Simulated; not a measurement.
# Pt, response to strain

Start from Pt in the fcc (Cu type) structure (space group Fm-3m, No. 225; a = 3.972 Å; relaxed with 0.1 eV smearing). Axes: x, y, z lie along the cube axes.

Strains are applied to the cell and any free atomic positions relax; under biaxial strain the out-of-plane vector relaxes too; under stress the whole cell relaxes.

The values are results of PBE (PAW, scalar-relativistic without spin-orbit coupling), not measurements.

Notes on the quantities. energy relative to the base: free energy F; pressure: mean of the normal stresses, compression positive.

```json
[
 {"change": "base", "volume per atom": "15.67 Å³", "energy relative to the base": "0 meV/atom", "pressure": "0.0 GPa"},
 {"change": "biaxial strain −4.02 %, plane normal [001], relaxed out of plane", "volume per atom": "15.26 Å³", "energy relative to the base": "+45 meV/atom", "pressure": "8.3 GPa"},
 {"change": "biaxial strain −2.48 %, plane normal [111], relaxed out of plane", "volume per atom": "15.35 Å³", "energy relative to the base": "+21 meV/atom", "pressure": "6.2 GPa"},
 {"change": "isotropic strain +2.20 %", "volume per atom": "16.72 Å³", "energy relative to the base": "+48 meV/atom", "pressure": "-13.4 GPa"},
 {"change": "tensor shear ε_xz = −3.25 %", "volume per atom": "15.65 Å³", "energy relative to the base": "+16 meV/atom", "pressure": "1.1 GPa"},
 {"change": "uniaxial stress, 3 GPa tension along x", "volume per atom": "15.74 Å³", "energy relative to the base": "+3.2 meV/atom", "pressure": "–"}
]
```

Stability under load was not tested beyond the relaxation. The final runs are not spin-polarised. Pt lies near a magnetic instability that expansion can trigger; it was not tested.
